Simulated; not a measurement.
## Na, element substitutions

The parent structure is Na in the bcc (W type) structure (space group Im-3m, No. 229; a = 4.171 Å).

Each row replaces one element on all its sites; cell and atoms are relaxed.

Levels (PAW): PBEsol (420 eV, no spin-orbit coupling); r2SCAN (500 eV, scalar-relativistic without spin-orbit coupling).

Pressures by level, all at the geometries relaxed with PBEsol:

```
case      PBEsol   r2SCAN
-------  -------  -------
base     0.0 GPa  0.3 GPa
Na → H   0.0 GPa      [?]
Na → Cs  0.0 GPa  0.3 GPa
```

Task: Complete the table.

Result: 
- Na → H, r2SCAN: 0.4 GPa

Single points use the geometry relaxed with PBEsol. Their cutoffs differ, which shifts pressures a little. Stability against distortions was not tested. All final runs are without spin polarisation.
